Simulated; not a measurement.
Defect migration in Cu3Pt (Pm-3m): Cu vacancy, neutral cell. The step: one Cu atom jumps into the vacancy from a nearby Cu site; the atom moves 2.59 Å along (0.49, -0.49, 0.00) of the unit cell; the moving atom starts with neighbours 2 Cu at 2.61, 2 Cu at 2.64, 2 Cu at 2.64, Cu at 2.66; 2 Pt at 2.61, 2 Pt at 2.64 Å and ends with 2 Cu at 2.61, 2 Cu at 2.64, 2 Cu at 2.64, Cu at 2.66; 2 Pt at 2.61, 2 Pt at 2.64 Å. DFT values are from the program (plane-wave PAW, 420 eV unless said) in a cell of 32 host sites, spin-restricted, static, with no finite-size correction. Forms of the defect that were not tried may lie lower. For the PBE band: the saddle point's order was not checked, and it lies on a symmetry element of the cell, where a band can be held.

| Level | Forward barrier (eV) | Cost of the band or of the saddle's single point |
|---|---|---|
| CHGNet universal potential (has no charge state), its own band | 0.58 | - |
| PBE, a 2×2×2 k-point mesh shifted by half a step, band relaxed | 0.83 | about 21 core-minutes (a rough figure) |
| PBE, a 4×4×4 k-point mesh shifted by half a step, same geometries | 0.76 | about 10 core-minutes (a rough figure) |
| r2SCAN at 500 eV, a 2×2×2 k-point mesh shifted by half a step, same geometries | 0.80 | about 3 core-minutes (a rough figure) |

The program is a code for electronic structure.
